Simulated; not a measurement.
**Short convergence ladders for a (110) slab of ScF3 (cut from a parent of space group no. 155; 12 atoms in the cell)**

```
ScF3
1.0
    7.01831     0.00000     0.00000
   -9.35904     3.30686     0.00000
    0.00000     0.00000    21.18011
F Sc
9 3
Direct
  0.50000   0.90586   0.33050
  0.50000   0.65683   0.39893
  0.50000   0.40779   0.33050
  0.50000   0.40586   0.46579
  0.50000   0.15683   0.53421
  0.50000   0.90779   0.46579
  0.50000   0.90586   0.60107
  0.50000   0.65683   0.66950
  0.50000   0.40779   0.60107
  0.00000   0.15683   0.39840
  0.00000   0.65683   0.53369
  0.00000   0.15683   0.66898
```

Base method: LDA (PW92), default PAW files made with PBE (plane waves).

Base settings: basis.ecutwfc = 30.9 Ry; kpoints.mp_grid.grid = 5 3 1; hamiltonian.xc = lda; hamiltonian.pseudopotentials = {kind: paw} (the program's default PAW files); scf.occupations.method = fermi_dirac; scf.occupations.width = 0.0037 Ry.

The count of work is k-points × plane waves × bands × iterations; it is no time. 

**The vacuum**

The mesh stays at the base's, so the ladder's end is converged at best in this setting alone.

Only quantities that move along the ladder and can be compared are tabulated.

| vacuum between outermost atoms (Å) | free energy less the last step's (meV/atom) | largest difference of a force vector from the last step's (eV/Å) | count of work / last |
|---|---|---|---|
| 3.0 | -313.98 | 2.724 | 0.16 |
| 4.0 | -184.63 | 1.092 | 0.21 |
| 5.0 | -123.53 | 0.478 | 0.33 |
| 6.0 | -87.55 | 0.244 | 0.35 |
| 7.0 | -64.74 | 0.195 | 0.52 |
| 8.0 | -50.39 | 0.136 | 0.53 |
| 10.0 | -33.43 | 0.078 | 0.53 |
| 12.0 | -23.69 | 0.050 | 0.74 |
| 14.0 | -17.43 | 0.036 | 0.83 |
| 17.0 | -11.17 | 0.023 | 0.81 |
| 20.0 | -7.12 | 0.015 | 0.84 |
| 25.0 | -2.77 | 0.006 | 0.91 |
| 30.0 | 0.00 | 0.000 | 1.0 |

Smallest vacuum between outermost atoms (Å) that holds the free energy within 5 meV/atom: not settled: the last two steps still differ by 2.8 meV/atom, over half the tolerance, so the ladder does not show it.

**The k-point mesh**

Only quantities that move along the ladder and can be compared are tabulated.

```csv
kpoints.mp_grid.grid,free energy less the last step's (meV/atom),largest difference of a force vector from the last step's (eV/Å),count of work / last
3 2 1,-2.59,0.041,0.028
4 3 1,-1.84,0.034,0.049
5 3 1,-0.85,0.017,0.060
5 4 1,-0.50,0.014,0.082
6 4 1,-0.32,0.016,0.11
6 5 1,0.13,0.013,0.091
7 5 1,0.13,0.014,0.13
9 6 1,0.13,0.003,0.22
10 7 1,0.04,0.002,0.25
12 9 1,-0.03,0.001,0.41
16 12 1,0.00,0.000,0.76
19 14 1,0.00,0.000,1.0
```

Coarsest kpoints.mp_grid.grid that holds the forces within 0.02 eV/Å of the last step, with all finer ones: 5 3 1, at 0.060 of the last step's count of work; the step before is off by 0.034 eV/Å.

Coarsest kpoints.mp_grid.grid that holds the free energy within 2 meV/atom of the last step, with all finer ones: 4 3 1, at 0.049 of the last step's count of work; the step before is off by 2.6 meV/atom.

On the base run: the starting cell comes from a database of computed structures (which also holds hypothetical and non-ambient phases and stackings), without a prior relaxation at this level. The slab is cut from that crystal, and its faces are unrelaxed. Its lattice was rescaled by up to half a per cent. Spin polarisation is off, though cut faces can carry moments; the slab shows no gap. The two faces of this cut differ, and no dipole correction was used. In the base run, forces exceed 1 eV/Å. Without a gap this mesh is coarse (it stands for a supercell whose shortest in-plane vector is 12 Å).

Left out of this page: 1 run of the series outside the window shown, repeating another row's setting, or not comparable; 1 run of the series stopped by limits of time or memory.

Keys are those of the program.
